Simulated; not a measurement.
An unnamed-code run: a single point on BaTiO3 with a change (pressure −2 GPa), its geometry relaxed with PBEsol; HSE06 (unnamed code), no SOC, earlier PAW set.

Input:

Unnamed-code input:
```yaml
crystal:
  lattice:
    - [2.8326592146, 1.6354365601, 2.3244314329]
    - [-2.8326592146, 1.6354365601, 2.3244314329]
    - [0, -3.2708731202, 2.3244314328]
  atoms:
    - { symbol: Ba, position: [0.0017358293, 0.0017358293, 0.0017358293] }
    - { symbol: Ti, position: [0.513975706, 0.513975706, 0.513975706] }
    - { symbol: O, position: [0.4877921295, 0.9797942059, 0.4877921295] }
    - { symbol: O, position: [0.4877921295, 0.4877921295, 0.9797942059] }
    - { symbol: O, position: [0.9797942059, 0.4877921295, 0.4877921295] }
basis: { ecutwfc: 420, ecutrho_ratio: 4, xc_grid: 2, fft_grid_basis: typed }
kpoints: { mp_grid: { grid: [6, 6, 6] } }
hamiltonian:
  xc: hse06
  dispersion: none
  pseudopotentials: { paw: { folder: ./paw }, kind: paw }
scf: { occupations: { method: fermi_dirac, width: 0.01 } }
output: { eigenvalues: true, eigenstates: { kpoints: [[0.5, 0.5, 0.5], [0, 0, 0], [0.5, 0, 0], [0.498344, -0.498344, 0]] } }
```

Output (explanatory and most iteration lines left out):

```
Pseudopotential: Ba, paw, valence charge 10
Pseudopotential: Ti, paw, valence charge 12
Pseudopotential: O, paw, valence charge 6
Crystal: 5 atoms, lattice volume = 64.609 Å³
Basis set: ecut = 420 eV, 1261 PW (Γ), exchange–correlation on 54×54×54 points (8 copies of the dense FFT grid, shifted against one another)
Bands: 25, of which v1, the nominal top of the filled ones, is band 20 counted from 1 (19 counted from 0)
Symmetry: 6 space group operations
Space group: R3m (ITA 160), of the structure as read, at distance tolerance 4.0e-5 Å
k-points: 32 of 216 (time reversal used)
Functional: x = pbe(κ = 0.804, μ = 0.2195149727645171), c = pbe(β = 0.06672455060314922), warm-up for x = pbe(κ = 0.804, μ = 0.2195149727645171) + 0.25 (exact …
SCF iter   1: F=—  HF=-10159.886567 eV  |F-HF|=—  |Δ(HF+E_count)|=         —  Δρ=4.68e-2  dr2=1.49e0  ethr=1.00e-1  ⟨swp⟩=4.8  Hψ=2253  notcnv=0
SCF iter   2: F=—  HF=-10159.743711 eV  |F-HF|=—  |Δ(HF+E_count)|=   1.43e-1  Δρ=2.34e-2  dr2=3.84e-1  ethr=3.73e-3  ⟨swp⟩=5.1  Hψ=2306  notcnv=0  defer=30
SCF 1 stopped early in 5 iterations: F = -10159.780366 eV  dr2 = 7.13e-5
Crystal: 5 atoms, lattice volume = 64.609 Å³
Functional: x = pbe(κ = 0.804, μ = 0.2195149727645171) + 0.25 (exact − pbe) at short range (hse, ω = 0.20786987370883472 Å⁻¹), c = pbe(β = 0.06672455060314922); HSE06 as pw.x's `hse` composes it (authors' and Libxc's form: `xc: wpbeh`)
SCF iter   1: F=—  HF=-10163.839324 eV  |F-HF|=—  |Δ(HF+E_count)|=         —  Δρ=2.83e-2  dr2=7.90e-1  ethr=1.78e-6  ⟨swp⟩=10.8  Hψ=4515  notcnv=0
SCF iter   2: F=—  HF=-10163.774059 eV  |F-HF|=—  |Δ(HF+E_count)|=   6.53e-2  Δρ=3.16e-2  dr2=7.18e-1  ethr=1.78e-6  ⟨swp⟩=7.4  Hψ=3998  notcnv=0  defer=88
SCF 2 stopped early in 9 iterations: F = -10163.669258 eV  dr2 = 1.59e-5
Crystal: 5 atoms, lattice volume = 64.609 Å³
SCF iter   1: F=—  HF=-10163.668600 eV  |F-HF|=—  |Δ(HF+E_count)|=         —  Δρ=7.55e-5  dr2=3.28e-6  ethr=8.94e-7  ⟨swp⟩=3.8  Hψ=1788  notcnv=0
SCF iter   2: F=—  HF=-10163.668601 eV  |F-HF|=—  |Δ(HF+E_count)|=   7.65e-7  Δρ=2.41e-5  dr2=4.21e-7  ethr=3.78e-10  ⟨swp⟩=3.0  Hψ=3825  notcnv=0  defer=13
SCF 3 converged in 4 iterations: F = -10163.668603 eV  dr2 = 8.24e-9
Free energy (F): -10163.668602 eV
Internal energy: -10163.668602 eV  (E = F + TS)
E sigma→0 (E₀):  -10163.668602 eV
Fermi energy:    11.042036 eV
```

Single points use the geometry relaxed with PBEsol. HSE06 was sampled on its mesh, a few special points and the semilocal edge points, so its gap is an upper bound. Load acts through the strain it causes; cell and atoms are relaxed under it. No phonon test of stability was made. All final runs are without spin polarisation. The cell was made from BaTiO₃ (space group R3m, No. 160) by this change: pressure −2 GPa. This is not the structure that BaTiO3 has at room temperature and ambient pressure.
